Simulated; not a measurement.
Consider MoTe$_{2}$ (space group P6_3/mmc, No. 194; a = 3.434 Å, c = 13.329 Å; layered, stacked along the Cartesian z axis). Axes: x lies along a and z along c of the hexagonal cell.

Level of theory: PBEsol-D3(BJ), no spin-orbit coupling.

Strains are applied to the cell and any free atomic positions relax; under biaxial strain the out-of-plane vector relaxes too.

One change was made to it. Results:

| quantity | base | after |
|---|---|---|
| band gap | 0.33 eV | 0.34 eV |
| width of the top valence band | 1.19 eV | 1.17 eV |
| pressure (mean of the normal stresses, compression positive) | 0.00 GPa | 0.73 GPa |
| volume per atom | 22.69 Å³ | 22.48 Å³ |

What was done to the base?
A. biaxial strain −1.20 %, plane normal [001], relaxed out of plane
B. biaxial strain −0.60 %, plane normal [001], relaxed out of plane
C. biaxial strain −1.80 %, plane normal [001], relaxed out of plane
D. biaxial strain −3.00 %, plane normal [001], relaxed out of plane

B, biaxial strain −0.60 %, plane normal [001], relaxed out of plane. For comparison, the pressure in the other runs: biaxial strain −1.20 %, plane normal [001], relaxed out of plane gives 1.49 GPa; biaxial strain −1.80 %, plane normal [001], relaxed out of plane gives 2.29 GPa; biaxial strain −3.00 %, plane normal [001], relaxed out of plane gives 4.02 GPa.

With Te present, leaving out spin-orbit coupling can change the band edges. Stability against distortions was not tested.
